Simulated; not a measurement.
A structure of ZrO2-1T on ZrO2-1T off equilibrium:

```
CELL_PARAMETERS angstrom
      3.26596     0.00000     0.00000
     -1.63298     2.82841     0.00000
      0.00000     0.00000    25.95600
ATOMIC_POSITIONS crystal
  O  0.66667 0.33333 0.34674
  Zr 0.00000 0.00000 0.39351
  O  0.33333 0.66667 0.44028
  O  0.33333 0.66667 0.55971
  Zr 0.00000 0.00000 0.60648
  O  0.66667 0.33333 0.65324
```

Level of theory: PBE+D3(BJ) (plane waves to 420 eV, PAW). No spin–orbit coupling. Its k-point mesh 12×12×1, Fermi–Dirac width 0.01 eV. A dipole correction is on.

Question: What forces act on the atoms (eV/Å, in the order given)?

Answer: 
```csv
atom,Fx,Fy,Fz
O1,0.000,0.000,3.480
Zr2,0.000,0.000,0.030
O3,0.000,0.000,-3.490
O4,0.000,0.000,3.491
Zr5,0.000,0.000,-0.031
O6,0.000,0.000,-3.480
```
